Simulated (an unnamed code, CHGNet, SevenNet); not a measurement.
**How the lattice parameter c of SiTe2 (P-3m1, No. 164, 3 atoms in the cell; start mp-2755) moves with the method**

No measured value is used here.

```csv
level (code),value (Å)
CHGNet 0.3.0,6.629
CHGNet-r²SCAN,6.644
SevenNet-0,7.862
LDA (unnamed code),6.507
PBE (unnamed code),7.364
PBEsol (unnamed code),6.678
PBE-D3(BJ) (unnamed code),6.492
r²SCAN (unnamed code),7.033
r²SCAN+rVV10 (unnamed code),6.747
```

CHGNet 0.3.0, CHGNet-r²SCAN, SevenNet-0, LDA, PBE, PBEsol, PBE-D3(BJ), r²SCAN, r²SCAN+rVV10: the relaxation could not lower the start's symmetry, so the cell can be a saddle point above a distorted one. The crystal is layered, with weak binding between Te–Si–Te layers along c. SevenNet-0 keeps the layer about as thick as PBE does, and its longer c comes from a wider gap between the layers. Cutoffs differ between the levels. The unnamed code's density-functional and Hartree–Fock values are scalar-relativistic unless marked +SOC, with PAW data made under PBE.

Machine-learned potentials (CHGNet 0.3.0, CHGNet-r²SCAN, SevenNet-0) are trained on DFT data: a solid inside that data is no test of them.

A start named mp-… is a Materials Project structure, which need not be a measured phase.

The unnamed code is an electronic-structure program.
